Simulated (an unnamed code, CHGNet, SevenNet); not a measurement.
LaC2 (I4/mmm, No. 139): properties by level of theory

```json
[
 {"level (code)": "CHGNet-r²SCAN", "lattice parameter a (Å)": "3.949", "lattice parameter c (Å)": "6.566"},
 {"level (code)": "SevenNet-0", "lattice parameter a (Å)": "3.952", "lattice parameter c (Å)": "6.578"},
 {"level (code)": "SevenNet-l3i5", "lattice parameter a (Å)": "3.949", "lattice parameter c (Å)": "6.578"},
 {"level (code)": "LDA (unnamed code)", "lattice parameter a (Å)": "3.860", "lattice parameter c (Å)": "6.494"},
 {"level (code)": "r²SCAN+rVV10 (unnamed code)", "lattice parameter a (Å)": "3.936", "lattice parameter c (Å)": "6.564"}
]
```

The unnamed code's density-functional and Hartree–Fock values are scalar-relativistic unless marked +SOC, with PAW data made under PBE.

Static lattice: no zero-point or thermal effects.

The unnamed code is a program for electronic structure.
